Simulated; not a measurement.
A structure of (Zr,La,Nb)OO alloy cell LaNbZr6O16 (polar orthorhombic (Pca2_1) start) off equilibrium:

```
CELL_PARAMETERS angstrom
     -0.02301     5.15220     5.19123
      0.00369    -5.20662     5.24537
      5.40228    -5.19330     0.01705
ATOMIC_POSITIONS crystal
  Zr 0.26439 0.97967 0.02610
  La 0.73975 0.48647 0.00892
  Zr 0.21618 0.51610 0.96939
  Zr 0.72439 0.01964 0.97462
  Nb 0.73359 0.99904 0.46590
  Zr 0.24247 0.50661 0.46623
  Zr 0.75021 0.49886 0.52031
  Zr 0.25319 0.99750 0.53749
  O  0.42782 0.94672 0.39319
  O  0.91747 0.49981 0.37352
  O  0.27020 0.64315 0.66559
  O  0.73979 0.14648 0.61746
  O  0.51643 0.29330 0.14379
  O  0.04519 0.84511 0.13570
  O  0.07495 0.28910 0.87637
  O  0.57721 0.83546 0.85439
  O  0.84626 0.66296 0.70486
  O  0.32091 0.16361 0.72943
  O  0.89650 0.07122 0.29272
  O  0.39850 0.59614 0.25560
  O  0.11297 0.87580 0.76988
  O  0.61235 0.36276 0.74437
  O  0.62052 0.86989 0.22340
  O  0.15072 0.34659 0.25076
```

Level of theory: PBE (plane waves to 420 eV, PAW). No spin–orbit coupling; the runs are not spin-polarised. Its k-point mesh 4×4×4, Fermi–Dirac width 0.01 eV.

Task: What forces act on the atoms (eV/Å, in the order given), and what is the pressure?

Result: 
| atom | Fx | Fy | Fz |
|---|---|---|---|
| Zr1 | -0.020 | -0.006 | 0.101 |
| La2 | 0.042 | 0.082 | -0.118 |
| Zr3 | -0.087 | 0.095 | -0.040 |
| Zr4 | 0.012 | 0.169 | -0.311 |
| Nb5 | -0.124 | -0.509 | 0.168 |
| Zr6 | 0.061 | -0.024 | -0.052 |
| Zr7 | -0.101 | 0.225 | 0.012 |
| Zr8 | 0.056 | 0.101 | -0.062 |
| O9 | -0.055 | -0.078 | 0.118 |
| O10 | 0.151 | -0.222 | -0.044 |
| O11 | -0.008 | -0.053 | -0.055 |
| O12 | -0.159 | 0.457 | -0.146 |
| O13 | 0.260 | -0.054 | 0.077 |
| O14 | -0.028 | -0.181 | -0.040 |
| O15 | -0.029 | 0.131 | -0.018 |
| O16 | -0.109 | -0.220 | 0.221 |
| O17 | -0.150 | 0.031 | 0.212 |
| O18 | 0.014 | -0.021 | 0.040 |
| O19 | 0.178 | -0.168 | -0.152 |
| O20 | 0.101 | 0.012 | 0.029 |
| O21 | 0.064 | 0.055 | 0.047 |
| O22 | 0.041 | 0.092 | -0.170 |
| O23 | -0.129 | -0.003 | 0.045 |
| O24 | 0.021 | 0.090 | 0.136 |

Pressure: -3.62 GPa.
